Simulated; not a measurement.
## F on the (111) surface of silicon (2x2 Si adatom at T4; a constructed slab, bottom: 4 H on 4 bottom sites), one in a cell of 52 Å², started at the site 'top Si #2'

The numbers are results of r2SCAN, at the PBE geometry and the start's symmetry (plane waves to 500 eV, PAW), not measurements.

Model: 38-atom slab, 12.9 Å thick at the start with caps and adatoms under the adsorbate (thin: gaps and levels are the slab's own), 3x3x1 mesh, Fermi-Dirac 0.01 eV, dipole correction, single point; on the structure that PBE left under its start's symmetry; spin-polarised, ending with about 1.0 μB a cell; orders that need a larger cell were not tried, no spin-orbit, no U, no dispersion correction. The program's check for a lower electronic state was not made. At the end it is bonded to Si. In PBE it is, or lies within 0.03 eV of, the lowest of the starts that converged; the order may differ at this level.

```json
{
 "adsorption energy against ½ F2(g) at the same level": "-4.79 eV",
 "gap_of_the_slab_on_its_k_mesh": "0.41 eV",
 "highest_filled_level_below_the_top_vacuum_level": "4.93 eV",
 "change_of_the_step_from_the_bottom_to_the_top_vacuum_level_against_the_clean_slab": "0.30 eV",
 "height of the binding atom over the mean of the host atoms within 0.3 Å of the top one": "0.259 Å",
 "magnetic_moment_of_the_cell": "1.00 μB",
 "nearest_host_atoms_of_the_binding_atom": "Si at 1.64 Å, Si at 3.25 Å, Si at 3.25 Å",
 "caution": "the clean host was not checked against rearrangement in a larger or rattled cell",
 "cost": "about 10 core-minutes (a rough figure)"
}
```

A negative adsorption energy means that the adsorbate is more stable on the surface than in its reference.
